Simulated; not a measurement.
## NbP, element substitutions

The reference is NbP (space group I4_1md, No. 109; a = 3.347 Å, c = 11.427 Å).

Each row replaces one element on all its sites; cell and atoms are relaxed.

Method: PBE, no SOC, earlier PAW set.

```csv
change,volume per atom,space group
base,16.00 Å³,I4_1md (No. 109)
P → B,12.99 Å³,I4_1md (No. 109)
P → Al,16.95 Å³,I4_1/amd (No. 141)
Nb → Cd,20.83 Å³,I4_1md (No. 109)
```

No phonon test of stability was made. As relaxed here, NbB, NbAl and CdP are hypothetical phases, not in the database extracts checked. All final runs are without spin polarisation.
